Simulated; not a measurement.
Unnamed-code run on a (001) slab of Ag (cut from a parent of space group no. 225; 4 atoms in the cell): self-consistent single point.

Method of the run: PBE, PAW files (plane waves; the unnamed code).

```yaml
crystal:
  lattice:
    - [2.90653, 0.00000, 0.00000]
    - [-2.90653, 2.90653, 0.00000]
    - [0.00000, 0.00000, 20.16570]
  atoms:
    - { symbol: Ag, position: [0.00000, 0.00000, 0.44904] }
    - { symbol: Ag, position: [0.00000, 0.50000, 0.34712] }
    - { symbol: Ag, position: [0.00000, 0.00000, 0.65288] }
    - { symbol: Ag, position: [0.00000, 0.50000, 0.55096] }
```

Reference input (self-consistent single point, DFT, PBE, plane waves, PAW files): basis.ecutwfc = 420 eV; kpoints.mp_grid.grid = 14 14 1; hamiltonian.xc = pbe; hamiltonian.pseudopotentials = {kind: paw} (the program's default PAW files); scf.occupations.method = fermi_dirac; scf.occupations.width = 0.1 eV. This run's input differs from it in these lines:

Unnamed-code input:
```diff
@@ -12,3 +12,3 @@
 basis:
-  ecutwfc: 420.0
+  ecutwfc: 505.0
 kpoints:
```

Log, with long lists cut:

```
SCF iter   1: F=—  HF=-30362.395877 eV  |F-HF|=—  |Δ(HF+E_count)|=         —  Δρ=3.84e-2  dr2=3.00e0  ethr=3.10e-3  ⟨swp⟩=7.6  Hψ=6989  notcnv=0  defer=5
all-band conjugate gradients solve this SCF's bands
preconditioner: auto → LDOS
SCF iter   2: F=—  HF=-30362.924905 eV  |F-HF|=—  |Δ(HF+E_count)|=   5.29e-1  Δρ=5.50e-2  dr2=4.40e0  ethr=3.10e-3  ⟨swp⟩=2.9  Hψ=3974  notcnv=0  defer=60
   [... lines left out ...]
SCF iter   6: F=—  HF=-30361.600489 eV  |F-HF|=—  |Δ(HF+E_count)|=   1.75e-4  Δρ=9.27e-5  dr2=1.65e-5  ethr=9.13e-7  ⟨swp⟩=2.2  Hψ=2370  notcnv=0  defer=60
SCF iter   7: F=—  HF=-30361.600552 eV  |F-HF|=—  |Δ(HF+E_count)|=   6.33e-5  Δρ=5.53e-5  dr2=5.00e-6  ethr=2.17e-8  ⟨swp⟩=2.1  Hψ=2632  notcnv=0  defer=60
SCF iter   8: F=—  HF=-30361.600552 eV  |F-HF|=—  |Δ(HF+E_count)|=   3.44e-7  Δρ=1.60e-5  dr2=3.82e-7  ethr=6.57e-9  ⟨swp⟩=2.0  Hψ=2383  notcnv=0  defer=60
SCF iter   9: F=-30361.600552 eV  HF=-30361.600552 eV  |F-HF|=2.07e-8  |Δ(HF+E_count)|=   1.46e-7  Δρ=2.81e-6  dr2=1.39e-8  ethr=1.32e-10  ⟨swp⟩=12.7  Hψ=7710  notcnv=0
SCF 1 converged in 9 iterations: F = -30361.600552 eV  dr2 = 1.39e-8
Free energy (F): -30361.600552 eV
Internal energy: -30361.561174 eV  (E = F + TS)
E sigma→0 (E₀):  -30361.580863 eV
Entropy (-TS):   -0.039378 eV (-9.844 meV/atom)
Fermi energy:    4.414071 eV
--- Forces (eV/Å), atoms counted from 1 ---
  atom   1  Ag    -0.00000000     0.00000000    -0.12243196
  atom   2  Ag    -0.00000000     0.00000000    -0.02677857
  atom   3  Ag     0.00000000     0.00000000     0.02677857
  atom   4  Ag     0.00000000     0.00000000     0.12243196
--- Stress (GPa, compression-positive) ---
       -0.250638      -0.000000      -0.000000
       -0.000000      -0.250638       0.000000
       -0.000000       0.000000       0.392138
  P = ⅓ Tr σ = -0.0364 GPa (-0.364 kbar)
  The stress holds the Pulay correction. Without it, at fixed plane waves, as pw.x and ABINIT print it: P = -0.0456 GPa
```

The run converged in 9 iterations. Against the reference run the free energy drops by 1.8 meV/atom and the largest force moves little (0.123 to 0.122 eV/Å).

The starting cell has typed, rounded lattice constants, without a prior relaxation at this level. The slab is cut from that crystal, and its faces are unrelaxed. Its lattice was rescaled by up to half a per cent.
